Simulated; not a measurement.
**H on the 1x1 (10-10) surface of wurtzite ZnO (cut with top plane O + Zn), one in a 2x1 cell, started at the site 'hollow O'**

Host crystal: wurtzite ZnO, with a band gap (PBE, scalar-relativistic without spin-orbit coupling).

These are r2SCAN, at the PBE geometry (plane waves to 500 eV, PAW) values and carry that method's errors.

Model: 33-atom slab, 9.4 Å thick at the start under the adsorbate (thin: gaps and levels are the slab's own), 3x4x1 mesh, Fermi-Dirac 0.01 eV, dipole correction, single point; no symmetry held, on the structure that PBE left; spin-polarised, no spin-orbit, no U, no dispersion correction. The starting moment vanished. With H the slab is metallic: one band is filled at only some k-points, so the coarse mesh adds an error to the adsorption energy. The program's check for a lower electronic state was not made. At the end it is bonded to O. In PBE it is, or lies within 0.03 eV of, the lowest of the starts that converged; the order may differ at this level.

| Item | Result |
|---|---|
| adsorption energy against ½ H2(g) at the same level | 204 meV |
| change of the step from the bottom to the top vacuum level, against the clean slab | -1.60 eV |
| height of the binding atom over the mean of the host atoms within 0.3 Å of the top one | 0.900 Å |
| magnetic moment of the cell | 0.00 μB |
| nearest host atoms of the binding atom | O at 0.98 Å, Zn at 2.56 Å, Zn at 2.62 Å |
| note | in the relaxation the adsorbate left its starting site by 1.2 Å |
| cost | roughly 24 core-minutes |

A negative adsorption energy means that the adsorbate is more stable on the surface than in its reference.
